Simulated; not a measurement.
F on the 1x1 (0001) surface of hexagonal WC (cut with top plane W), one in a 2x2 cell, energies for each (29.6 Å²). Energies are against ½ F2(g), without zero-point or thermal terms; each row is named by its start.

Host crystal: hexagonal WC, a metal or without a clear band gap (PBE).

Method: PBE (plane waves to 420 eV, PAW).

Slab: 29 atoms, 8.4 Å thick at the start under the adsorbate (thin: gaps and levels are the slab's own); k 6x6x1, smearing 0.1 eV, dipole-corrected; 12 atoms held, the rest relaxed; each run with such symmetry as its start has; no spin, no spin-orbit, no U, no dispersion correction.

A negative adsorption energy means that the adsorbate is more stable on the surface than in its reference. Starts that drift may end in the same place. Heights count from the host atoms within 0.3 Å of the top one.

```json
[
 {"starting site": "top W", "E_ads (eV)": "-3.36", "height (Å)": "2.03", "nearest host atom (Å)": "W 1.92", "bonded to": "W", "Δ work function (eV)": "0.90", "lateral drift (Å)": "0.0"},
 {"starting site": "over C at depth 1.4 Å", "E_ads (eV)": "-3.79", "height (Å)": "1.41", "nearest host atom (Å)": "W 2.23", "bonded to": "3 W", "Δ work function (eV)": "-0.49", "lateral drift (Å)": "0.0"},
 {"starting site": "hollow W-W-W", "E_ads (eV)": "-3.39", "height (Å)": "1.59", "nearest host atom (Å)": "W 2.32", "bonded to": "3 W", "Δ work function (eV)": "0.11", "lateral drift (Å)": "0.0"},
 {"starting site": "bridge W-W (span 2.9 Å)", "E_ads (eV)": "-3.79", "height (Å)": "1.41", "nearest host atom (Å)": "W 2.23", "bonded to": "3 W", "Δ work function (eV)": "-0.49", "lateral drift (Å)": "0.8"}
]
```
